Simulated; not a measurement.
**ReTe2, element substitutions**

Take ReTe₂ in the CdI2 type structure (space group P-3m1, No. 164; a = 3.749 Å, c = 5.977 Å) as the base.

Each row replaces one element on all its sites; cell and atoms are relaxed.

Method: PBE-D3(BJ), PAW, 420 eV (no SOC).

Candidates:
(a) Te → Ga
(b) Te → Os
(c) Te → Se

For the base:

The shortest interatomic distance is 2.691 Å.

### Question
Order them by shortest interatomic distance, highest first.

### Answer
(b) Te → Os (2.718 Å), (a) Te → Ga (2.665 Å), (c) Te → Se (2.542 Å)

A substituted structure can be a hypothetical phase: it was relaxed in the symmetry of its start and not tested for stability. All four cells, the base included, have an odd electron count and were run without spin polarisation, so magnetic states were not tried. ReTe2 in this structure type is a model phase that may not exist. Ga2Re, ReOs2 and ReSe2 changed shape or symmetry markedly on relaxing and may have left the parent's structure type. The program warned that a D3 coordination switch lies within reach, so dispersion energies are less smooth here.
